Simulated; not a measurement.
## Lattice parameter a of SiO2 (model structure, started from the alpha quartz type, P3₁21, No. 152, 9 atoms in the cell) at several levels of theory

No measured value is used here.

| level (code) | value (Å) |
|---|---|
| PBE | 5.023 |
| PBEsol | ___ |
| PBE-D3(BJ) | 4.918 |

Task: Some entries are withheld; supply them.

Result: 
- PBEsol, value (Å): 4.951

The program's density-functional and Hartree–Fock values are scalar-relativistic unless marked +SOC, with PAW data made under PBE.

A model structure was made by putting elements into a prototype or built by hand; it is no filed structure, need not be a known phase, and can be a saddle point held by its symmetry.
